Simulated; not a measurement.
Levels about the gap of amorphous Si$_{24}$O$_{51}$In$_{2}$ (77 atoms in a cell of 1138 Å³, 2.51 g/cm³; zone centre alone, so wide bands show as single levels with stretches between that a denser mesh fills), at the geometry that PBE relaxed, where it gives -0.1 GPa on a denser mesh. The participation number counts the atoms over which a state spreads; weights are charges in smoothed Voronoi cells. The levels come from a single point, so bond lengths are those of that geometry. Method of the levels: r2SCAN, scalar-relativistic without spin-orbit coupling. Sampling: the zone centre alone; Fermi-Dirac width 0.02 eV; no spin polarisation. At PBE the levels at the filled edge of the gap are localised (band-tail or defect states), and the nearest spread-out levels lie 4.0 eV apart at the zone centre.

It comes from a melt-quench run on a machine-learned potential (CHGNet), relaxed afterwards by DFT. O atoms were pushed apart under 1.9 Å during the dynamics, to hinder bonds among them. The hot cell started wider than the set density and was brought back towards it in steps. It is the lowest in DFT energy of 2 quenches. It is a model cell: composition and starting density were chosen by hand, and all elements were melted together. No dispersion term was used. Its density started from a set value of 2.47 and ended at 2.51 g/cm³. The quench (nominally 320 K/ps over its main leg) was far faster than any real one, so the model tends to hold more defects than a real film. Values belong to this one cell and scatter from quench to quench. The volume was free in the relaxation, at fixed shape. Stress components on the final sampling reach 2.3 GPa.

| E - E(highest filled), eV | filling | participation number | largest on | weight O | weight In | weight Si |
|---|---|---|---|---|---|---|
| -0.39 | filled | 12.9 | O, 2 neighbours | 0.95 | 0.01 | 0.04 |
| -0.34 | filled | 17.1 | O, 2 neighbours | 0.95 | 0.01 | 0.03 |
| -0.22 | filled | 12.1 | O, 2 neighbours | 0.95 | 0.02 | 0.03 |
| -0.19 | filled | 10.7 | O, 2 neighbours | 0.95 | 0.02 | 0.03 |
| -0.15 | filled | 9.6 | O, 2 neighbours | 0.96 | 0.01 | 0.03 |
| -0.06 | filled | 2.5 | O, 2 neighbours | 0.95 | 0.01 | 0.03 |
| 0.00 | filled | 7.2 | O, 2 neighbours | 0.96 | 0.02 | 0.03 |
| 4.23 | empty | 9.7 | In, 3 neighbours | 0.56 | 0.34 | 0.11 |
| 4.80 | empty | 8.1 | In, 4 neighbours | 0.53 | 0.41 | 0.07 |
| 6.09 | empty | 21.9 | In, 3 neighbours | 0.53 | 0.21 | 0.27 |
| 6.46 | empty | 18.8 | In, 3 neighbours | 0.63 | 0.22 | 0.16 |
| 6.90 | empty | 36.5 | Si, 4 neighbours | 0.62 | 0.04 | 0.34 |
| 7.39 | empty | 29.7 | In, 3 neighbours | 0.65 | 0.10 | 0.25 |
| 7.50 | empty | 46.0 | O, 2 neighbours | 0.73 | 0.03 | 0.24 |

Most localised among these is the filled level at -0.06 eV, on a O atom, which has 2 neighbours (Si 1.60 Å, In 2.05 Å).
